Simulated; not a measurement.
cubic perovskite SrTiO3, (001) cell, strained to SrHfO3 -3.0% (untilted and non-polar, as the cell's symmetry holds it, where a distortion can lie lower; held in plane at the lattice of SrHfO3 strained by -3 %): strain +2.27 and +2.27 % in plane, -1.31 % along the normal after relaxing.

```yaml
crystal:
  lattice:
    - [4.02587, 0.00000, 0.00000]
    - [0.00000, 4.02587, 0.00000]
    - [0.00000, 0.00000, 3.88483]
  atoms:
    - { symbol: Sr, position: [0.00000, 0.00000, 0.00000] }
    - { symbol: O, position: [0.50000, 0.50000, 0.00000] }
    - { symbol: Ti, position: [0.50000, 0.50000, 0.50000] }
    - { symbol: O, position: [0.50000, 0.00000, 0.50000] }
    - { symbol: O, position: [0.00000, 0.50000, 0.50000] }
```

Methods: PBE (plane waves to 420 eV, PAW); r2SCAN (plane waves to 500 eV, PAW); PBE with spin-orbit coupling (plane waves to 420 eV, PAW); HSE06 (plane waves to 420 eV, PAW); HSE06 with spin-orbit coupling (plane waves to 420 eV, PAW). Geometries and values that name no level are of the first. Values not marked SOC have no spin–orbit coupling; the runs are not spin-polarised; PBE gaps are too small against experiment. Its k-point mesh 8×8×8, Fermi–Dirac width 0.01 eV. HSE06 ran on meshes of its own (5×5×5, 4×4×4); its edges and gaps are taken over the mesh and over extra points off it, mostly where PBE has its edges.

All levels ran on one geometry.

| level | mesh | gap (eV) | valence edge over the mean potential (eV) | conduction edge (eV) |
|---|---|---|---|---|
| PBE | 8×8×8 | 1.73 | 5.55 | 7.28 |
| r2SCAN | 8×8×8 | 2.09 | 5.22 | 7.31 |
| HSE06 | 5×5×5 | [?] | [?] | [?] |
| PBE+SOC | 8×8×8 | 1.72 | 5.56 | 7.28 |
| HSE06+SOC | 4×4×4 | [?] | [?] | [?] |

Question: Some entries are withheld; supply them.

Answer: 
- HSE06, gap (eV): 3.16
- HSE06, valence edge over the mean potential (eV): 4.53
- HSE06, conduction edge (eV): 7.69
- HSE06+SOC, gap (eV): 3.14
- HSE06+SOC, valence edge over the mean potential (eV): 4.54
- HSE06+SOC, conduction edge (eV): 7.68
